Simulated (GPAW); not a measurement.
A self-consistent single point of AlInAg₂Se₄ (I-4, 8 atoms in the cell) with GPAW.

Method of the run: LDA (Perdew-Wang 92), GPAW PAW datasets LDA (gpaw-data 1.0.1) (plane waves; GPAW).

```
CELL_PARAMETERS angstrom
     -3.05922     3.05922     5.80238
      3.05922    -3.05922     5.80238
      3.05922     3.05922    -5.80238
ATOMIC_POSITIONS crystal
  Al 0.25000 0.75000 0.50000
  In 0.00000 0.00000 0.00000
  Ag 0.75000 0.25000 0.50000
  Ag 0.50000 0.50000 0.00000
  Se 0.60177 0.63750 0.50415
  Se 0.36250 0.86665 0.96427
  Se 0.13335 0.09762 0.49585
  Se 0.90238 0.39823 0.03573
```

Reference input (self-consistent single point, DFT LDA (Perdew-Wang 92), plane waves, GPAW PAW datasets LDA (gpaw-data 1.0.1)): mode = pw; ecut = 600 eV; xc = LDA; kpts = 3 3 3; mesh shift (steps) = 0 0 0; occupations.name = fermi-dirac; occupations.width = 0.05 eV; nbands = -8; convergence.density = 1e-05 e/electron; convergence.bands = -6; symmetry.symmorphic = false; symmetry.tolerance = 0.0005. This run's input differs from it in these lines:

```diff
@@ -20,3 +20,3 @@
             xc='LDA',
-            kpts=(3, 3, 3),
+            kpts={'size': (6, 6, 6), 'gamma': True},
             occupations=FermiDirac(0.05),
```

Log, with long lists cut:

```
     iter     time        total  log10-change:
                         energy   eigst   dens
iter:   1 --:--:--   -36.419534   -0.14
iter:   2 --:--:--   -36.248118   -1.41  -1.30
iter:   3 --:--:--   -35.584622   -1.34  -1.33
iter:   4 --:--:--   -35.612129   -2.24  -1.62
iter:   5 --:--:--   -35.677604   -1.69  -1.72
iter:   6 --:--:--   -35.515704   -2.30  -2.09
iter:   7 --:--:--   -35.507706   -2.92  -2.29
iter:   8 --:--:--   -35.505138c  -4.03  -2.84
iter:   9 --:--:--   -35.505111c  -4.12  -3.01
iter:  10 --:--:--   -35.504636c  -4.85  -3.07
iter:  11 --:--:--   -35.504631c  -5.85  -3.47
iter:  12 --:--:--   -35.504612c  -5.56  -3.50
   [... 2 lines left out ...]
iter:  15 --:--:--   -35.504598c  -6.57  -3.95
iter:  16 --:--:--   -35.504594c  -6.67  -4.20
iter:  17 --:--:--   -35.504592c  -7.04  -4.21
iter:  18 --:--:--   -35.504592c  -6.76  -4.26
iter:  19 --:--:--   -35.504591c  -7.65c -4.51
iter:  20 --:--:--   -35.504591c  -7.79c -4.63
iter:  21 --:--:--   -35.504592c  -7.93c -4.75
iter:  22 --:--:--   -35.504592c  -7.84c -4.81
iter:  23 --:--:--   -35.504592c  -9.03c -4.95
iter:  24 --:--:--   -35.504592c  -8.17c -5.01c
Converged after 24 iterations.

Dipole moment: (-2.964942, 2.964942, -0.000000) |e|*Ang

Energy contributions relative to reference atoms: (reference = -719410.470798)

Kinetic:        +35.776578
Potential:      -37.548112
External:        +0.000000
XC:             -33.969039
Entropy (-ST):   -0.000797
Local:           +0.236380
SIC:             +0.000000
--------------------------
Free energy:    -35.504990
Extrapolated:   -35.504592

Showing only first 2 kpts
 Kpt  Band  Eigenvalues  Occupancy
  0    35      3.24057    1.99734
  0    36      3.39042    1.94802
  0    37      3.64495    0.37485
  0    38      5.96250    0.00000

  1    35      3.16421    1.99942
  1    36      3.18979    1.99904
  1    37      4.70384    0.00000
  1    38      6.24271    0.00000

Fermi level: 3.57161

Gap: 0.255 eV
Transition (v -> c):
   [... lines left out ...]
  2 Ag    0.00000    0.00000    0.00000
  3 Ag    0.00000    0.00000    0.00000
  4 Se   -0.16275    0.10369    0.11000
  5 Se    0.10369    0.16275   -0.11000
  6 Se    0.16275   -0.10369    0.11000
  7 Se   -0.10369   -0.16275   -0.11000

Stress tensor:
     0.029300     0.000000    -0.000000
     0.000000     0.029300    -0.000000
    -0.000000    -0.000000     0.027051
Stress (GPa, Voigt): [ 4.6944  4.6944  4.3341 -0.     -0.      0.    ]
```

The run converged in 24 iterations. GPAW prints stress with tension positive. Against the reference run the free energy drops by 3.4 meV/atom, the pressure moves little (-4.58 to -4.57 GPa) and the largest force goes from 0.207 to 0.222 eV/Å.

The starting cell comes from a database of computed structures (which also holds hypothetical and non-ambient phases and stackings), without a prior relaxation at this level. With a pressure of about -5 GPa the cell is away from its equilibrium volume at this level. On this mesh the run has a small direct gap of 0.255 eV at Γ, between bands 36 and 37. The Fermi level lies inside it, and the partial filling of band 37 at Γ comes from the 0.05 eV Fermi-Dirac smearing, not from overlapping bands. LDA usually underestimates gaps.

Cost on one core of a shared machine: roughly 4 min.
